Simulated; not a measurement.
Worked sum: formation energy of InP (wurtzite, P6₃mc) from the elements

This concerns the formation energy of InP (wurtzite, P6₃mc) from the elements. Reaction: P (black phosphorus) + In (I4/mmm) → InP (wurtzite). The sign is products less reactants. The value is per atom of the solid.

InP (wurtzite, P6₃mc), 4 atoms in the cell, strained: lattice held at the given values; this is a cell whose start was taken from, or built on, an entry of a structure database, and that this text hasn't matched to a measured one. Conventional cell: a = b = 4.1681 Å, c = 6.8400 Å, α = β = 90.00°, γ = 120.00°.

Method: PAW, neutral cells at 0 K with nuclei at rest, on structures from PBE+D3(BJ). The program runs with its PAW set soft_1. Space groups of crystals are read within 0.01 Å. Spin-orbit coupling is left out.

Total energies of the cells in eV, at zero smearing width. They compare only within one column; the weights balance every element.

```
cell                  atoms  weight    PBE+D3(BJ)
--------------------  -----  ------  ------------
InP (wurtzite)            4      +2  -12709.33653
P (black phosphorus)      4      −1   -3024.15721
In (I4/mmm)               1      −4   -5598.24406
```

PBE+D3(BJ): 2 × (-12709.33653) − (-3024.15721) − 4 × (-5598.24406) = -1.540 eV; dividing by 8 atoms gives -0.19 eV/atom.

What follows from the PBE+D3(BJ) value: A formula unit of InP has 2 atoms, so it forms with -0.1925 × 2 = -0.385 eV, or -37.1 kJ/mol at 96.485 kJ/mol per eV.
